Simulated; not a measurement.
Ge on the (111) surface of silicon (H on every top atom; a constructed slab, bottom: 1 H on 1 bottom sites), one in a cell of 52 Å², energies for each. Energies are against bulk germanium, per atom (not a free Ge atom), without zero-point or thermal terms; each row is named by its start.

The numbers are results of PBE (plane waves to 420 eV, PAW), not measurements.

Set-up: 41 atoms, 13.2 Å thick at the start with caps and adatoms under the adsorbate (thin: gaps and levels are the slab's own); mesh 3x3x1; 0.01 eV smearing; dipole correction on; 20 atoms held, the rest relaxed; each run with such symmetry as its start has; spin-polarised, no spin-orbit, no U, no dispersion correction.

A negative adsorption energy means that the adsorbate is more stable on the surface than in its reference. Heights count from the host atoms within 0.3 Å of the top one.

```tsv
starting site	E_ads (eV)	height (Å)	nearest host atom (Å)	bonded to	change of the vacuum step (eV)	lateral drift (Å)	moment (μB)
top H	3.22	1.75	H 1.81	H	0.37	0.0	2.0
hollow H-H-H over Si at depth 2.3 Å	3.13	0.29	H 2.37	Si	-0.44	0.0	0.0
hollow H-H-H over Si at depth 5.4 Å	3.02	0.22	H 2.28	3 Si	0.00	0.0	0.0
bridge H-H (span 3.9 Å)	2.64	0.20	H 2.19	3 Si	-0.16	0.1	0.2
```
